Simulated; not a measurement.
Functionals compared on monolayer 1H WTe2 (a metastable form), in the program (plane waves, PAW). The structure was relaxed with PBE; the other rows are single points on it. Cutoff 420 eV (500 eV for r2SCAN). HSE06 used the coarser mesh 6x6x1.

Slab: 3 atoms; k 12x12x1, smearing 0.025 eV, dipole-corrected; all atoms relaxed; held to the start's symmetry, so lower structures may exist; no spin, no spin-orbit, no U. These notes are the PBE run's.

```
functional  gap of the slab on its k-mesh (eV)  highest filled level below the top vacuum level (eV)          rough cost of the single point
----------  ----------------------------------  ----------------------------------------------------  --------------------------------------
PBE                                       1.06                                                  4.68                                       –
LDA                                          ?                                                     ?                 roughly 11 core-seconds
PBEsol                                    1.06                                                  4.76  about 10 core-seconds (a rough figure)
r2SCAN                                    1.15                                                  4.81  about 24 core-seconds (a rough figure)
```

Q: Complete the blanks.

A: 
- LDA, gap of the slab on its k-mesh (eV): 1.05
- LDA, highest filled level below the top vacuum level (eV): 4.96

The program is a quantum-chemistry and plane-wave code.
